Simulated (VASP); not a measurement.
## BaF2: energy against volume

BaF2 (fluorite, Fm-3m, 19.634 Å³/atom and stress up to 0.01 GPa in the relaxed cell, cube axes along x, y and z) under an equal strain ε along all three axes. PBEsol in VASP (plane waves, PAW), 600 eV, 8×8×8 Γ-centred mesh, Gaussian smearing 0.05 eV; ions are relaxed, or left where forces stay under 0.02 eV/Å, within the symmetry of each cell.

Here V stands for volume and E for E less E0.

```
volume (Å³/atom)  E less E0 (meV/atom)  pressure (GPa)
----------------  --------------------  --------------
17.9196                              ?               ?
18.4795                          16.73            4.32
18.7638                           9.62            3.12
19.0510                           4.53            2.00
19.3411                           1.36            0.96
19.6342                           0.00            0.00
19.9302                           0.31           -0.89
20.2291                           2.26           -1.72
20.5310                           5.73           -2.47
20.8359                          10.61           -3.17
```

Taking the third-order Birch-Murnaghan form, a cubic in V^(-2/3) for E over the 9 complete rows: With u = V^(-2/3) - 0.137, the rows have u = 0.006067, 0.004618, 0.003191, 0.001786, 0.000401, -0.000962, -0.002306, -0.003629, -0.004934. Least squares gives E = -0.086 + 5.6·u + 447482·u² + 1390895·u³. Residuals (row less fit): 0.000, 0.000, -0.004, 0.001, 0.012, -0.011, -0.004, 0.010, -0.003; standard error 0.009 (degrees of freedom: 5). Its minimum lies at u = -0.000006, so V0 = (0.136994)^(-3/2) = 19.72. There d²E/du² = 894900 and d³E/du³ = 8345000, so B0 = (4/9) × 19.72^(-7/3) × 894900 × 0.160218 = 60.6 GPa (the last factor turns the table's units into GPa), and B0' = 4 + (2/3) × 0.136994 × (8345000)/894900 = 4.9. B0' rests on the cubic coefficient alone and has a standard error of 0.1 from these residuals.

Task: What does the fit predict for E at V = 17.9196, and how far is the calculated value from it?

Result: u = 0.009032, so E = -0.086 + 5.6 × 0.009032 + 447482 × 0.009032² + 1390895 × 0.009032³ = 37.494 meV/atom. The calculation gives 37.50 meV/atom, 0.006 meV/atom above the prediction (0.0 % of the range of E in the table). The row lies outside the fitted rows, so this is an extrapolation. From the scatter of the fitted rows alone, a prediction at this place has a standard error of 0.043 meV/atom, so the miss is 0.1 times that.

Other structures, which can take over under pressure, weren't tried. The same form fitted to the pressure column gives B0' = 4.9; series where the two differ by over 0.4 aren't shown. Rows are the converged runs of the series near zero and its far end, less any whose ions stayed unrelaxed beside relaxed ones; series whose fitted rows scatter by over a few per cent of the range, as at a crossing or softening among them, aren't shown in this form.
